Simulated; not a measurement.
Relaxation of the outer planes of the (102) surface of tetragonal indium in its 1x1 cell, outermost plane spacing 0.99 Å in the ideal cut.

Computed with PBE (plane waves to 420 eV, PAW).

Model: 11-atom slab, 9.9 Å thick at the start (thin: gaps and levels are the slab's own), 11x5x1 mesh, Fermi-Dirac 0.1 eV, dipole correction, all atoms relaxed; held to the start's symmetry, so lower structures may exist; no spin, no spin-orbit, no U.

```
plane  atoms  bulk spacing to the next (Å)  relaxed spacing (Å)  change (%)  rumpling (Å)
-----  -----  ----------------------------  -------------------  ----------  ------------
1         In                         0.994                    ?           ?          0.00
2         In                         0.994                0.806       -18.9          0.00
```

Some entries are withheld; supply them.


- 1, relaxed spacing (Å): 0.861
- 1, change (%): -13.4
